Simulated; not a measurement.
## Step by step: formation energy of AlMo2C (P6₃/mmc) from the elements

This concerns the formation energy of AlMo2C (P6₃/mmc) from the elements. Reaction: C (graphite) + Al (fcc) + 2 Mo (bcc) → AlMo2C (P6₃/mmc). Negative: the products are lower in energy. The value is per atom of the solid.

AlMo2C (P6₃/mmc), 8 atoms in the cell; this is a structure built by hand that this text hasn't matched to a measured one; spin state with PBE: run without spin. Conventional cell: a = b = 2.990 Å, c = 13.401 Å, α = β = 90.00°, γ = 120.00°.

Method: PAW, neutral cells at 0 K with nuclei at rest, on structures from PBE+D3(BJ). The program runs with its default PAW set. Other levels take these structures. The lattices are those relaxed with PBE+D3(BJ), so at other levels the solids can be strained, which adds to the spread.

Total energies of the cells in eV, at zero smearing width. They compare only within one column; the weights balance every element.

```tsv
cell	atoms	weight	PBE+D3(BJ)	RPBE
AlMo2C (P6₃/mmc)	8	+2	-21406.19113	-21438.59350
C (graphite)	4	−1	-1004.33912	-1008.87576
Al (fcc)	1	−4	-537.84798	-540.42815
Mo (bcc)	1	−8	-4956.73934	-4963.00610
```

PBE+D3(BJ): 2 × (-21406.19113) − (-1004.33912) − 4 × (-537.84798) − 8 × (-4956.73934) = -2.737 eV; dividing by 16 atoms gives -0.17 eV/atom.

RPBE: 2 × (-21438.59350) − (-1008.87576) − 4 × (-540.42815) − 8 × (-4963.00610) = -2.550 eV; dividing by 16 atoms gives -0.16 eV/atom.

What follows from the PBE+D3(BJ) value: A formula unit of AlMo2C has 4 atoms, so it forms with -0.1710 × 4 = -0.684 eV, or -66.0 kJ/mol at 96.485 kJ/mol per eV.
